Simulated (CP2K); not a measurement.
A user runs CP2K on HfScSi₂ (Amm2, 4 atoms in the cell) and asks whether the run is sound. The aim is a self-consistent single point with DFT PBEsol, GPW, DZVP-MOLOPT-SR-GTH basis, GTH-PBE potentials (GTH_POTENTIALS).

Cell that was meant: a = 3.6971 Å, b = 5.2734 Å, c = 5.2734 Å, α = 42.60°, β = 90.00°, γ = 90.00°.

Part of the input:

```
      REL_CUTOFF 50
      NGRIDS 5
    &END MGRID
    &POISSON
      PERIODIC NONE
      POISSON_SOLVER MT
    &END POISSON
    &SCF
      SCF_GUESS ATOMIC
      EPS_SCF 1E-7
```

Log, with long lists cut:

```
 GLOBAL| Method name                                                        CP2K
   [... lines left out ...]
                           31                31.000                        1.000

 Number of electrons:                                                         31
 Number of occupied orbitals:                                                 16
 Number of molecular orbitals:                                                22

 Number of orbital functions:                                                 78
 Number of independent orbital functions:                                     78
 SCF WAVEFUNCTION OPTIMIZATION

  Step     Update method      Time    Convergence         Total energy    Change
     1 NoMix/Diag. 0.20E+00      -     3.17518822       -94.0082524247 -9.40E+01
     2 Broy./Diag. 0.20E+00      -     0.76329658       -77.5664132280  1.64E+01
     3 Broy./Diag. 0.20E+00      -     2.54202683       -90.8366339482 -1.33E+01
     4 Broy./Diag. 0.20E+00      -     0.61565255      -104.0943989568 -1.33E+01
     5 Broy./Diag. 0.20E+00      -     0.42875163      -100.6926203006  3.40E+00
     6 Broy./Diag. 0.20E+00      -     0.87064068       -97.5342817427  3.16E+00
   [... 26 lines left out ...]
    33 Broy./Diag. 0.20E+00      -     0.00000011       -97.6342876340  2.58E-06
    34 Broy./Diag. 0.20E+00      -     0.00000036       -97.6342874296  2.04E-07
    35 Broy./Diag. 0.20E+00      -     0.00000010       -97.6342875150 -8.54E-08
    36 Broy./Diag. 0.20E+00      -     0.00000007       -97.6342873817  1.33E-07
  *** SCF run converged in    36 steps ***

  Overlap energy of the core charge distribution:               0.00000000002354
  Self energy of the core charge distribution:               -181.71300872706956
  Core Hamiltonian energy:                                     49.12934665192723
  Hartree energy:                                              50.78763078017266
  Exchange-correlation energy:                                -15.83400560044559
  Smearing free energy correction:                             -0.00425048610988
  Fermi energy:                                                 0.27086021115238

  Total energy:                                               -97.63428738165125
  Total energy (extrapolated to sigma->0):                    -97.63216213859631

   [... lines left out ...]
 STRESS|                        x                   y                   z
 STRESS|      x       -7.84708406174E+06   3.25740840266E-09   1.40963227208E-09
 STRESS|      y        3.25740840266E-09  -8.20851056140E+06   2.54173120419E+06
 STRESS|      z        1.40963227208E-09   2.54173120419E+06  -1.37365980642E+07
 STRESS| 1/3 Trace                                            -9.93073089577E+06
```

### Question
Can these results be used? Check the input.

### Answer
The run is not sound. The fault is a Poisson solver that does not fit the cell's periodicity. The periodicity of the electrostatics has to match that of the cell. To fix it, match the two. The run converged in 36 iterations without an error; against the sound input the free energy rises by 41.5 eV/atom, the pressure goes from -1.56 to -993.1 GPa and the largest force goes from 0.146 to 15.68 eV/Å. The full log also holds: “WARNING in pw_env_methods.F:755 :: The selected periodicities in the  sections &CELL and &POISSON do not match”.

An input that runs soundly differs in these lines (not the only fix; some lines may just follow from the change or write a value another way):
```diff
-    &POISSON
-      PERIODIC NONE
-      POISSON_SOLVER MT
-    &END POISSON
```

With that input, the run converged in 18 iterations: free energy E − TS -2822.9460 eV; Fermi level (on the code's own zero) 9.83 eV; pressure -1.56 GPa; largest force (vector length) 0.146 eV/Å (DFT PBEsol, GPW, DZVP-MOLOPT-SR-GTH basis, GTH-PBE potentials (GTH_POTENTIALS)).

On the sound input: the starting cell comes from a database of computed structures (which also holds hypothetical and non-ambient phases and stackings), without a prior relaxation at this level. Values carry the incompleteness of an atom-centred basis. The potentials were made for another functional than the one used. Without a gap this mesh is coarse (it stands for a supercell whose shortest vector is 18 Å).
